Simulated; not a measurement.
**Effect of uniaxial strain ε_zz = −0.50 % on HfC**

The reference is HfC in the rock salt structure (space group Fm-3m, No. 225; a = 4.651 Å; relaxed with 0.1 eV smearing). Axes: x, y, z lie along the cube axes.

Now apply this change: uniaxial strain ε_zz = −0.50 %, all other strain components held at zero, atoms relaxed at fixed cell.

All numbers come from PBE, scalar-relativistic without spin-orbit coupling. k-mesh 21×21×21 (Γ-centred); smearing 0.1 eV (Fermi–Dirac).

```csv
quantity,base,changed,shift
volume per atom,12.58 Å³,12.52 Å³,-0.06 Å³
space group,Fm-3m (No. 225),I4/mmm (No. 139),–
shortest interatomic distance,2.326 Å,2.314 Å,-0.012 Å
energy relative to the base (free energy F),0 meV/atom,+0.5 meV/atom,+0.5 meV/atom
"pressure (mean of the normal stresses, compression positive)",0.0 GPa,1.2 GPa,+1.2 GPa
band gap,zero,zero,–
"stress (xx, yy, zz, yz, xz, xy; compression positive)",–,"(0.5, 0.5, 2.6, 0.0, 0.0, 0.0) GPa",–
```

Cost of the whole job for the changed cell (relaxation, final SCF and bands): very roughly 27 core-seconds.

No phonon test of stability was made. The final runs are not spin-polarised.
